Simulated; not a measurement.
A structure of (Ti,Pb)O2 alloy cell PbTiO4 (rutile start) off equilibrium:

```xyz
24
Lattice="4.8636 4.8636 0.0000 -4.8614 4.8614 0.0000 0.0000 0.0000 6.4202" Properties=species:S:1:pos:R:3 pbc="T T T"
Pb     0.0000     0.0000     0.0200
Ti     0.0000     0.0000     3.1546
Pb     0.0011     4.8625     0.0138
Pb     0.0011     4.8625     3.1935
Ti     2.4318     2.4318     1.6808
Ti     2.4318     2.4318     4.7323
Ti    -2.4307     2.4307     1.6330
Pb    -2.4307     2.4307     4.8004
O      1.5756     1.5756    -0.0072
O      1.5115     1.5115     3.2078
O      1.5258     6.3872     0.1465
O      1.5122     6.3736     3.0587
O      1.0523     3.8113     1.6059
O      1.0357     3.8279     4.8079
O     -3.8877     3.8877     1.7805
O     -3.9548     3.9548     4.6767
O     -1.0501     5.9138     1.6059
O     -1.0335     5.8971     4.8079
O     -0.9737     0.9737     1.7805
O     -0.9066     0.9066     4.6767
O      3.2881     3.2881    -0.0072
O      3.3521     3.3521     3.2078
O     -1.5236     3.3379     0.1465
O     -1.5100     3.3514     3.0587
```

All values below come from PBE (plane waves to 420 eV, PAW). No spin–orbit coupling; the runs are not spin-polarised. Its k-point mesh 4×4×4, Fermi–Dirac width 0.01 eV.

**Question.** What forces act on the atoms (eV/Å, in the order given), and what is the pressure?

**Answer.** 
| atom | Fx | Fy | Fz |
|---|---|---|---|
| Pb1 | 0.000 | 0.000 | 0.344 |
| Ti2 | 0.000 | 0.000 | -0.288 |
| Pb3 | 0.000 | 0.000 | 0.025 |
| Pb4 | 0.000 | 0.000 | -0.037 |
| Ti5 | 0.000 | 0.000 | -0.432 |
| Ti6 | 0.000 | 0.000 | 0.422 |
| Ti7 | 0.000 | 0.000 | 0.226 |
| Pb8 | 0.000 | 0.000 | -0.056 |
| O9 | -0.164 | -0.164 | -0.009 |
| O10 | 0.170 | 0.170 | 0.023 |
| O11 | 0.200 | 0.200 | 0.081 |
| O12 | 0.092 | 0.092 | -0.126 |
| O13 | -0.091 | 0.091 | 0.049 |
| O14 | -0.234 | 0.234 | -0.039 |
| O15 | -0.084 | 0.084 | 0.202 |
| O16 | 0.024 | -0.024 | -0.284 |
| O17 | 0.091 | -0.091 | 0.049 |
| O18 | 0.234 | -0.234 | -0.039 |
| O19 | 0.084 | -0.084 | 0.202 |
| O20 | -0.024 | 0.024 | -0.284 |
| O21 | 0.164 | 0.164 | -0.009 |
| O22 | -0.170 | -0.170 | 0.023 |
| O23 | -0.200 | -0.200 | 0.081 |
| O24 | -0.092 | -0.092 | -0.126 |

Pressure: -0.61 GPa.
